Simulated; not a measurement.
A structure of C 3C slid on a glide plane off equilibrium:

```xyz
12
Lattice="2.5255 0.0000 0.0000 -1.2627 2.1871 0.0000 0.0000 1.8226 12.3722" Properties=species:S:1:pos:R:3 pbc="T T T"
C      0.0000     0.0000     0.0000
C      0.0000     0.0000     1.5465
C      0.0000     1.4581     2.0620
C      0.0000     1.4581     3.6086
C      0.0000     2.9162     4.1241
C      0.0000     2.9162     5.6706
C      0.0000     0.0000     6.1861
C      0.0000     0.0000     7.7326
C      0.0000     1.4581     8.2481
C      0.0000     1.4581     9.7947
C      0.0000     2.9162    10.3102
C      0.0000     2.9162    11.8567
```

The numbers are results of PBE (plane waves to 420 eV, PAW), not measurements. No spin–orbit coupling. Its k-point mesh 9×9×2, Fermi–Dirac width 0.01 eV.

**Question.** What forces act on the atoms (eV/Å, in the order given)?

**Answer.** 
| atom | Fx | Fy | Fz |
|---|---|---|---|
| C1 | 0.000 | -16.285 | 6.739 |
| C2 | 0.000 | -0.224 | 0.180 |
| C3 | 0.000 | -0.046 | 0.227 |
| C4 | 0.000 | -0.014 | -0.017 |
| C5 | 0.000 | -0.007 | 0.006 |
| C6 | 0.000 | -0.001 | -0.002 |
| C7 | 0.000 | 0.001 | 0.002 |
| C8 | 0.000 | 0.007 | -0.006 |
| C9 | 0.000 | 0.014 | 0.017 |
| C10 | 0.000 | 0.046 | -0.227 |
| C11 | 0.000 | 0.224 | -0.180 |
| C12 | 0.000 | 16.285 | -6.739 |
